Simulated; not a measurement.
A geometry from early in the relaxation of the (001) surface of tetragonal PbTiO3 in its 1x1 cell (cut with top plane O, bottom plane Ti), relaxed from an ideal cut (the real face may reconstruct), with unlike faces, outermost plane spacing 0.93 Å in the ideal cut.

```xyz
15
Lattice="3.8390 0.0000 0.0000 0.0000 3.8390 0.0000 0.0000 0.0000 29.0000" Properties=species:S:1:pos:R:3 pbc="T T T"
Ti     1.9195     1.9195     8.1985
O      0.0000     1.9195     8.7301
O      1.9195     0.0000     8.7301
Pb     0.0000     0.0000    10.3073
O      1.9195     1.9195    11.2395
Ti     1.9195     1.9195    12.9795
O      0.0000     1.9195    13.5110
O      1.9195     0.0000    13.5110
Pb     0.0000     0.0000    15.0883
O      1.9195     1.9195    16.0205
Ti     1.9195     1.9195    17.7605
O      0.0000     1.9195    18.2920
O      1.9195     0.0000    18.2920
Pb     0.0000     0.0000    19.8692
O      1.9195     1.9195    20.8015
```

Model: 15-atom slab, O9Pb3Ti3, 12.6 Å thick at the start, 7x7x1 mesh, Fermi-Dirac 0.025 eV, dipole correction, one frame; symmetry of the start imposed; no spin, no spin-orbit, no U.

**Question.** Which of the free atoms feel forces over three tenths of the largest in PBE, and what are they?

**Answer.** 

```json
[
 {"atom": "Ti1", "Fx (eV/Å)": "0.00", "Fy": "0.00", "Fz": "1.74"},
 {"atom": "Pb14", "Fx (eV/Å)": "0.00", "Fy": "0.00", "Fz": "1.43"},
 {"atom": "O15", "Fx (eV/Å)": "0.00", "Fy": "0.00", "Fz": "-1.21"},
 {"atom": "Ti11", "Fx (eV/Å)": "0.00", "Fy": "0.00", "Fz": "1.15"},
 {"atom": "O2", "Fx (eV/Å)": "0.00", "Fy": "0.00", "Fz": "-1.09"},
 {"atom": "O3", "Fx (eV/Å)": "0.00", "Fy": "0.00", "Fz": "-1.09"},
 {"atom": "Ti6", "Fx (eV/Å)": "0.00", "Fy": "0.00", "Fz": "0.84"},
 {"atom": "O10", "Fx (eV/Å)": "0.00", "Fy": "0.00", "Fz": "-0.76"},
 {"atom": "O5", "Fx (eV/Å)": "0.00", "Fy": "0.00", "Fz": "-0.61"},
 {"atom": "Pb4", "Fx (eV/Å)": "0.00", "Fy": "0.00", "Fz": "0.56"},
 {"atom": "Pb9", "Fx (eV/Å)": "0.00", "Fy": "0.00", "Fz": "0.56"}
]
```
